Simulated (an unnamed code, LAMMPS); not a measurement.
Σ163 (991) [1-10] symmetric tilt, annealed from start 1, in Si (diamond structure). Cell 49.38 × 15.47 × 25.95 Å, Si960, 960 atoms. Prepared with modified Tersoff potential of Kumagai et al. (Si.tersoff.mod) run with LAMMPS: 40 ps at 1250 K, cooling over 40 ps and minimisation with the cell free along the normal, at the potential's lattice parameter; then scaled to the PBE one. 

Basis: localised support functions (accuracy medium) on a full density matrix. k-points: zone centre alone; occupations: Fermi-Dirac, 0.020 eV; spin polarisation not allowed. No spin-orbit coupling.

Geometry partly relaxed: the largest remaining force component is 0.451 eV/Å.

### Question
Give the energy, gap and bonding at the level PBE, support functions at accuracy medium on the grid of 420 eV run with the unnamed code.

### Answer

energy over the perfect crystal(s), per atom: 76 meV/atom
boundary energy (mean of two; the reference samples k-space alike but not identically): 0.76 J/m²
Kohn-Sham gap of the cell on its k-mesh: 0.33 eV
weight of the highest filled level on the atoms near the boundaries: 0.72
weight of the lowest empty level on the atoms near the boundaries: 0.66
coordination (neighbours within 2.822 Å): 0.2 % 3-fold, 97.7 % 4-fold, 0.4 % 5-fold, 1.7 % 6-fold
Si-Si bonds, mean ± spread: 2.376 ± 0.053 Å
bond angles, mean ± spread: 109.0° ± 9.4°
pressure: 0.27 GPa
